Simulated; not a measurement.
**Effect of x(Au) = 0.25, 4 atoms, Cmmm on Cu**

Consider Cu in the fcc (Cu type) structure (space group Fm-3m, No. 225; a = 3.577 Å).

The other end (x = 1) is Au in the fcc (Cu type) structure (space group Fm-3m, No. 225): 17.54 Å³/atom, gap zero.

The change: a fraction x = 0.25 of the Cu sites is given to Au, ordered in a cell of 4 atoms (starting symmetry Cmmm) and fully relaxed.

Level of theory: r2SCAN, no SOC. Settings: 11×11×17 k-points, 0.05 eV Fermi–Dirac smearing, for the changed cell.

```csv
quantity,base,changed,shift
volume per atom,11.44 Å³,13.17 Å³,+1.73 Å³
density,9.22 g/cm³,12.21 g/cm³,+2.99 g/cm³
band gap,zero,zero,–
mixing energy (to 0.01 eV only: unlike meshes or grids),–,+0.01 eV/atom,–
```

Final structure:

```yaml
crystal:
  lattice:
    - [2.63931, -3.61070, 0.00000]
    - [2.63931, 3.61070, 0.00000]
    - [0.00000, 0.00000, 2.76484]
  atoms:
    - { symbol: Cu, position: [0.00000, 0.50000, 0.00000] }
    - { symbol: Au, position: [0.50000, 0.50000, 0.50000] }
    - { symbol: Cu, position: [0.00000, 0.00000, 0.50000] }
    - { symbol: Cu, position: [0.50000, 0.00000, 0.00000] }
```

Cost of the whole job for the changed cell (relaxation, final SCF and bands): around 15 core-minutes (rough).

Each cell is one ordered arrangement of few atoms, which overstates ordering effects compared with a random alloy. Stability against distortions was not tested. The final runs are not spin-polarised.
